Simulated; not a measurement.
For ZnS (R3m, No. 160, 36 atoms in the primitive rhombohedral cell; a and c are those of the hexagonal cell, three times as large; start mp-1196782; a measured phase of this formula has another space group), PBEsol (PAW) gives:

- equilibrium lattice constant a: 3.787 Å
- c axis length: 167.065 Å
- cohesive energy: 3.30 eV/atom
- band gap: 2.09 eV

Q: What does r²SCAN (PAW) give for the same quantities?

A: 
- lattice constant a: 3.810 Å (grows by 0.6 %)
- lattice parameter c: 168.085 Å (goes up by 0.6 %)
- cohesive energy: 3.19 eV/atom (drops by 0.11 eV/atom)
- band gap: 2.71 eV (increases by 0.62 eV)

Changes are worked out from the printed values.

Unless a cell is named, each level is at its own relaxed cell.

Density-functional gaps are differences of (generalised) Kohn–Sham levels.

Caveats: the relaxation could not lower the start's symmetry, so the cell can be a saddle point above a distorted one (PBEsol, r²SCAN). The program's density-functional and Hartree–Fock values are scalar-relativistic unless marked +SOC, with PAW data made under PBE.

A start named mp-… is a Materials Project structure, which need not be a measured phase.
